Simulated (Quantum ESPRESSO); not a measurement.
Band structure of a (001) slab of Mg (cut from a parent of space group no. 194; 4 atoms in the cell).

```
Mg
1.0
    3.18509     0.00000     0.00000
   -1.59255     2.75837     0.00000
    0.00000     0.00000    17.73920
Mg
4
Direct
  0.00000   0.00000   0.71814
  0.00000   0.00000   0.42729
  0.33333   0.66667   0.28186
  0.66667   0.33333   0.57271
```

Method: PBE, SSSP 1.1.2 efficiency (PBE) pseudopotentials (plane waves; Quantum ESPRESSO).

Settings: ecutwfc = 35 Ry; ecutrho = 280 Ry; occupations = smearing; smearing = cold; degauss = 0.019992 Ry; mixing_mode = local-TF; potentials = {Mg: Mg.pbe-n-kjpaw_psl.0.3.0.UPF}; K_POINTS = automatic 16 16 1 0 0 0; nbnd = 10; conv_thr = 1e-10 Ry; mixing_beta = 0.4.

The starting cell comes from a database of computed structures (which also holds hypothetical and non-ambient phases and stackings), without a prior relaxation at this level. The slab is cut from that crystal, and its faces are unrelaxed. Its lattice was rescaled in the plane by a random factor within 2.5 % of one. The two faces of this cut differ, and no dipole correction was used.

Levels in eV from the Fermi level, bands 1 to 8:
```tsv
point	1	2	3	4	5	6	7	8
Γ	-6.69	-5.87	-4.55	-2.76	-1.01	1.26	2.63	4.66
M	-1.90	-1.85	-1.14	-1.06	0.15	0.43	1.97	2.15
K	-0.39	-0.33	-0.30	0.34	0.38	0.47	1.51	2.00
```

Bands cross the Fermi level along this path, so the cell is metallic at this level.
